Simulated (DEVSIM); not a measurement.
Device: Schottky contact on p-type In0.49Ga0.51P, at 300 K.

```
layer (left to right)       material  thickness (μm)  Na (cm⁻³)  τn (s)  τp (s)
---------------------  -------------  --------------  ---------  ------  ------
1                      In0.49Ga0.51P            3.40     8.1e16  6.6e-9  6.6e-9
2                      In0.49Ga0.51P            17.0     8.5e17  6.6e-9  6.6e-9
```

Left contact: Schottky, work function 4.95 eV, emission velocity 3e6 cm/s. Right contact: ohmic. Voltage is applied to the left contact. Recombination: SRH at mid-gap, Auger. Mobility is μmin + (μ − μmin)/(1 + (N/Nref)^α).

Constants are typed, rounded textbook-type inputs, not results; the design itself was drawn at random and stands for no fabricated device. Values at 300 K.

```
parameter      In0.49Ga0.51P
-------------  -------------
gap (eV)                1.89
affinity (eV)              4
permittivity            11.8
Nc (cm⁻³)               9e17
Nv (cm⁻³)             1.3e19
μn (cm²/Vs)             1500
μp (cm²/Vs)               80
μn,min                   400
μp,min                    15
Nref,n                  2e16
Nref,p                1.5e17
αn                       0.7
αp                       0.8
Cn (cm⁶/s)             3e-30
Cp (cm⁶/s)             3e-30
```

Simulated with DEVSIM: 1D drift-diffusion, Boltzmann statistics, complete ionisation; no tunnelling, impact ionisation, image-force lowering or self-heating. Metal contacts follow the ideal Schottky-Mott rule: no Fermi-level pinning, no interface dipoles.

Tabulate band edges, carrier densities and field at -1.15 V on the left contact.

Energies count from the Fermi level of the right contact; mesh points crowd at the junctions.

```tsv
x (μm)	Ec (eV)	Ev (eV)	n (cm⁻³)	p (cm⁻³)	field (V/cm)
0.000	2.100	0.210	< 1e2	9.8e14	39000
0.03467	2.175	0.285	< 1e2	4.8e16	7700
0.1187	2.182	0.292	< 1e2	8.1e16	-630
0.3086	2.170	0.280	< 1e2	8.1e16	-650
1.089	2.119	0.229	< 1e2	8.1e16	-650
2.271	2.041	0.151	< 1e2	8.1e16	-650
2.949	1.997	0.107	< 1e2	8.1e16	-650
3.276	1.976	0.086	< 1e2	8.1e16	-650
3.363	1.973	0.083	< 1e2	9.0e16	1300
3.399	2.008	0.118	< 1e2	3.8e17	37000
3.433	2.029	0.139	< 1e2	8.5e17	-92
3.560	2.027	0.137	< 1e2	8.5e17	-120
3.827	2.024	0.134	< 1e2	8.5e17	-120
4.481	2.016	0.126	< 1e2	8.5e17	-120
6.972	1.985	0.095	< 1e2	8.5e17	-120
11.83	1.925	0.035	< 1e2	8.5e17	-120
16.80	1.864	-0.026	< 1e2	8.5e17	-120
18.94	1.837	-0.053	< 1e2	8.5e17	-120
19.97	1.825	-0.065	< 1e2	8.5e17	-120
20.24	1.821	-0.069	< 1e2	8.5e17	-120
20.35	1.820	-0.070	< 1e2	8.5e17	-120
20.40	1.819	-0.071	< 1e2	8.5e17	-120
```
